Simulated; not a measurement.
The parent structure is Ir in the fcc (Cu type) structure (space group Fm-3m, No. 225; a = 3.871 Å; relaxed with 0.1 eV smearing). Axes: x, y, z lie along the cube axes.

All numbers come from an electronic-structure code, PBE, PAW, cutoff 420 eV, no spin-orbit coupling, earlier PAW set.

Perturbation: compressive biaxial strain of 3.50 % in the plane normal to [110], as in epitaxy on a mismatched substrate; the out-of-plane cell vector and the atoms relax.

**Question.** Predict the new out-of-plane strain and energy relative to the base.

**Answer.** The out-of-plane strain amounts to +2.62 %; the energy goes up by 89 meV/atom.

No phonon test of stability was made. All final runs are without spin polarisation.
